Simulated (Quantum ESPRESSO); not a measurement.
Output of a Quantum ESPRESSO run (abridged):

```
     G-vector sticks info
     --------------------
     sticks:   dense  smooth     PW     G-vecs:    dense   smooth      PW
     Sum         769     379    121                87913    30965    5275

     bravais-lattice index     =            4
     lattice parameter (alat)  =       5.9389  a.u.
     unit-cell volume          =     910.1189 (a.u.)^3
     number of atoms/cell      =           12
     number of atomic types    =            2
     number of electrons       =       108.00
     number of Kohn-Sham states=           65
     kinetic-energy cutoff     =      40.0000  Ry
     charge density cutoff     =     320.0000  Ry
     scf convergence threshold =      1.0E-10
     mixing beta               =       0.7000
     number of iterations used =            8  plain     mixing
     Exchange-correlation= SLA  PZ   NOGX NOGC
                           (   1   1   0   0   0   0   0)

     crystal axes: (cart. coord. in units of alat)
               a(1) = (   1.000000   0.000000   0.000000 )
               a(2) = (  -0.500000   0.866025   0.000000 )
               a(3) = (   0.000000   0.000000   5.017088 )

     reciprocal axes: (cart. coord. in units 2 pi/alat)
               b(1) = (  1.000000  0.577350 -0.000000 )
               b(2) = (  0.000000  1.154701  0.000000 )
               b(3) = (  0.000000 -0.000000  0.199319 )

     ./mo_lda_v1.uspp.F.UPF
     Pseudo is Ultrasoft + core correction, Zval = 14.0
     Using radial grid of  889 points,  6 beta functions with:
     Q(r) pseudized with  6 coefficients,  rinner =    1.000   1.000   1.000
                                                       1.000   1.000

     ./c_lda_v1.2.uspp.F.UPF
     Pseudo is Ultrasoft + core correction, Zval =  4.0
     Using radial grid of  721 points,  4 beta functions with:
     Q(r) pseudized with  8 coefficients,  rinner =    1.100   1.100   1.100

     atomic species   valence    mass     pseudopotential
     Mo               14.00    95.95000     Mo( 1.00)
     C                 4.00    12.01100     C ( 1.00)

     24 Sym. Ops., with inversion, found (12 have fractional translation)

   Cartesian axes

     site n.     atom                  positions (alat units)
         1        Mo     tau(   1) = (   0.5000000   0.2886751   4.6349362  )
         2        Mo     tau(   2) = (  -0.0000000   0.5773503   0.3821516  )
         3        Mo     tau(   3) = (  -0.0000000   0.5773503   2.1263923  )
         4        Mo     tau(   4) = (   0.5000000   0.2886751   2.8906954  )
         5        Mo     tau(   5) = (   0.0000000   0.0000000   1.2542719  )
         6        Mo     tau(   6) = (   0.0000000   0.0000000   3.7628158  )
         7        C      tau(   7) = (   0.5000000   0.2886751   1.6733994  )
         8        C      tau(   8) = (  -0.0000000   0.5773503   3.3436883  )
         9        C      tau(   9) = (  -0.0000000   0.5773503   4.1819433  )
        10        C      tau(  10) = (   0.5000000   0.2886751   0.8351444  )
        11        C      tau(  11) = (   0.0000000   0.0000000   0.0000000  )
        12        C      tau(  12) = (   0.0000000   0.0000000   2.5085439  )

     number of k points=    16  Gaussian smearing, width (Ry)=  0.0147
                       cart. coord. in units 2pi/alat
        k(    1) = (   0.0000000   0.0000000   0.0000000), wk =   0.0204082
        k(    2) = (   0.0000000   0.0000000  -0.0996594), wk =   0.0204082
        k(    3) = (   0.0000000   0.1649572   0.0000000), wk =   0.1224490
   [... 13 lines left out ...]

     Dense  grid:    87913 G-vectors     FFT dimensions: (  36,  36, 180)

     Smooth grid:    30965 G-vectors     FFT dimensions: (  24,  24, 120)

     Initial potential from superposition of free atoms

     starting charge     107.9947, renormalised to     108.0000

     Self-consistent Calculation

     iteration #  1     ecut=    40.00 Ry     beta= 0.70
     Davidson diagonalization with overlap
     ethr =  1.00E-02,  avg # of iterations =  2.0

     negative rho (up, down):  7.987E-04 0.000E+00

     total energy              =    -904.28727140 Ry
     estimated scf accuracy    <       3.02024890 Ry

     iteration #  2     ecut=    40.00 Ry     beta= 0.70
     Davidson diagonalization with overlap
     ethr =  2.80E-03,  avg # of iterations =  5.1

     negative rho (up, down):  1.102E-04 0.000E+00

     total energy              =    -903.63991637 Ry
     estimated scf accuracy    <      13.83223098 Ry

     iteration #  3     ecut=    40.00 Ry     beta= 0.70
     Davidson diagonalization with overlap
     ethr =  2.80E-03,  avg # of iterations =  6.7

     negative rho (up, down):  1.001E-06 0.000E+00

     total energy              =    -905.05899317 Ry
     estimated scf accuracy    <      17.70960831 Ry

   [... 12 blocks of this kind left out ...]

     iteration # 16     ecut=    40.00 Ry     beta= 0.70
     Davidson diagonalization with overlap
     ethr =  2.25E-12,  avg # of iterations =  2.9

     negative rho (up, down):  1.465E-04 0.000E+00

     total energy              =    -906.02115898 Ry
     estimated scf accuracy    <          1.5E-10 Ry

     iteration # 17     ecut=    40.00 Ry     beta= 0.70
     Davidson diagonalization with overlap
     ethr =  1.41E-13,  avg # of iterations =  3.9

     negative rho (up, down):  1.465E-04 0.000E+00

     End of self-consistent calculation

          k = 0.0000 0.0000 0.0000 (  3821 PWs)   bands (ev):

   -43.6846 -43.6843 -43.6266 -43.6264 -43.1173 -43.1173 -18.0890 -18.0684
   -17.7108 -17.6664 -17.5997 -17.5997 -17.5995 -17.5995 -17.5462 -17.5462
   -17.5460 -17.5460 -17.2988 -17.2748 -17.0296 -17.0296 -17.0296 -17.0296
     4.7220   5.1422   5.5645   6.7113   7.1657   8.3056  10.4461  11.6850
    12.4487  12.8598  12.8598  12.9324  12.9324  14.0519  14.3796  14.3796
    15.0447  15.0447  15.0640  15.2010  15.2010  16.0733  16.2022  16.2022
    16.4490  16.4490  16.5702  16.5702  17.5614  17.5614  17.8380  17.8380
    18.3382  18.3382  18.3806  18.3806  18.3947  18.7067  18.8789  19.1842
    19.9585

          k = 0.0000 0.0000-0.0997 (  3828 PWs)   bands (ev):

   -43.6844 -43.6844 -43.6265 -43.6265 -43.1173 -43.1173 -18.0791 -18.0791
   -17.6887 -17.6887 -17.5996 -17.5996 -17.5996 -17.5996 -17.5461 -17.5461
   -17.5461 -17.5461 -17.2863 -17.2863 -17.0296 -17.0296 -17.0296 -17.0296
     4.8657   4.8657   6.0727   6.0727   7.8366   7.8366  10.9579  10.9579
    12.8941  12.8941  12.8941  12.8941  13.2788  13.2788  14.5950  14.5950
    14.5950  14.5950  15.6709  15.6709  15.7341  15.7341  15.7341  15.7341
    16.6636  16.6636  16.6636  16.6636  17.5083  17.5083  17.5083  17.5083
    18.5239  18.5239  18.5239  18.5239  18.5246  18.5246  19.0560  19.0560
    20.0655

   [... 14 blocks of this kind left out ...]

     the Fermi energy is    18.2885 ev

!    total energy              =    -906.02115898 Ry
     estimated scf accuracy    <          2.5E-12 Ry
     smearing contrib. (-TS)   =      -0.00834929 Ry
     internal energy E=F+TS    =    -906.01280969 Ry

     The total energy is F=E-TS. E is the sum of the following terms:
     one-electron contribution =    -121.29074145 Ry
     hartree contribution      =     123.52573191 Ry
     xc contribution           =    -136.11216981 Ry
     ewald contribution        =    -772.13563033 Ry

     convergence has been achieved in  17 iterations

     negative rho (up, down):  1.465E-04 0.000E+00

     Forces acting on atoms (cartesian axes, Ry/au):

     atom    1 type  1   force =     0.00000000    0.00000000    0.01525098
     atom    2 type  1   force =     0.00000000    0.00000000   -0.01525098
     atom    3 type  1   force =     0.00000000    0.00000000    0.01525098
     atom    4 type  1   force =     0.00000000    0.00000000   -0.01525098
     atom    5 type  1   force =    -0.00000000    0.00000000    0.00000000
     atom    6 type  1   force =     0.00000000   -0.00000000   -0.00000000
     atom    7 type  2   force =    -0.00000000   -0.00000000   -0.00354364
     atom    8 type  2   force =     0.00000000    0.00000000    0.00354364
     atom    9 type  2   force =     0.00000000   -0.00000000   -0.00354364
     atom   10 type  2   force =     0.00000000    0.00000000    0.00354364
     atom   11 type  2   force =     0.00000000   -0.00000000   -0.00000000
     atom   12 type  2   force =     0.00000000    0.00000000   -0.00000000

     Total force =     0.031315     Total SCF correction =     0.000004

     negative rho (up, down):  1.465E-04 0.000E+00
          total   stress  (Ry/bohr**3)                   (kbar)     P=     -344.22
  -0.00232236  -0.00000000  -0.00000000         -341.63       -0.00       -0.00
  -0.00000000  -0.00232236  -0.00000000           -0.00     -341.63       -0.00
   0.00000000   0.00000000  -0.00237507            0.00        0.00     -349.38

   JOB DONE.
```

### Question
Reconstruct the input of this run.

### Answer
Other spellings and defaults could give the same log, and not every line can be read from it. The input that was run (DFT, LDA (PZ), plane waves, GBRV 1.5 ultrasoft (LDA) pseudopotentials):

```fortran
&control
  calculation = 'scf'
  prefix = 'MoC'
  outdir = './out'
  pseudo_dir = './'
  tprnfor = .true.
  tstress = .true.
/
&system
  ibrav = 4
  celldm(1) = 5.9388898764
  celldm(3) = 5.017087748267
  nat = 12
  ntyp = 2
  ecutwfc = 40
  ecutrho = 320
  occupations = 'smearing'
  smearing = 'gauss'
  degauss = 0.0147
/
&electrons
  conv_thr = 1.0d-10
  mixing_beta = 0.7
/
ATOMIC_SPECIES
Mo    95.9500  mo_lda_v1.uspp.F.UPF
C     12.0110  c_lda_v1.2.uspp.F.UPF
ATOMIC_POSITIONS crystal
Mo    0.6666666667    0.3333333333    0.9238300000
Mo    0.3333333333    0.6666666667    0.0761700000
Mo    0.3333333333    0.6666666667    0.4238300000
Mo    0.6666666667    0.3333333333    0.5761700000
Mo    0.0000000000    0.0000000000    0.2500000000
Mo    0.0000000000    0.0000000000    0.7500000000
C     0.6666666667    0.3333333333    0.3335400000
C     0.3333333333    0.6666666667    0.6664600000
C     0.3333333333    0.6666666667    0.8335400000
C     0.6666666667    0.3333333333    0.1664600000
C     0.0000000000    0.0000000000    0.0000000000
C     0.0000000000    0.0000000000    0.5000000000
K_POINTS automatic
7 7 2  0 0 0
```

The starting cell comes from a database of computed structures (which also holds hypothetical and non-ambient phases and stackings), without a prior relaxation at this level. Its lattice was rescaled by a random factor within 2.5 % of one. Spin polarisation is off. With a pressure of about -34 GPa the cell is away from its equilibrium volume at this level.
